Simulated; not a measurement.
SiC (F-43m), PBEsol with spin-orbit coupling, rigid bands run with an electronic-structure code: Condition of this run: hydrostatic pressure 5 GPa (the target of the relaxation). band gap 1.22 eV, N_c = 1.39e19 cm⁻³ and N_v = 1.49e20 cm⁻³ at 300 K, conductivity masses of 0.293 mₑ (electrons) and 0.700 mₑ (holes). Take k_BT = 0.02585 eV.

Task: What built-in voltage has an abrupt junction with N_A = 1e17 and N_D = 1e17 cm⁻³, all dopants ionised?

Result: V_bi = E_g/e − (k_BT/e) ln(N_c N_v/(N_A N_D)) = 1.22 − 0.02585 × 12.24 = 0.90 V. It follows the computed gap one for one.

Task: What thermal injection velocity √(2k_BT/πm) limits a ballistic channel?

Result: 9.94e6 cm/s for electrons and 6.43e6 cm/s for holes, a ratio of √(m_h/m_e) = 1.55, for dilute carriers.

Task: A film of it is 3 nm thick. Estimate the confinement energies in an infinite well.

Result: ħ²π²/(2m t²) = 0.376 eV·nm²/(m/mₑ × t²) gives 143 meV for electrons and 59.7 meV for holes, so the gap would widen to about 1.42 eV. Finite barriers and nonparabolic bands lower this, and with several valleys or bands the heaviest mass along the normal sets the lowest level, not this average.

Rigid, parabolic bands with the computed gap; masses take one relaxation time for all states.
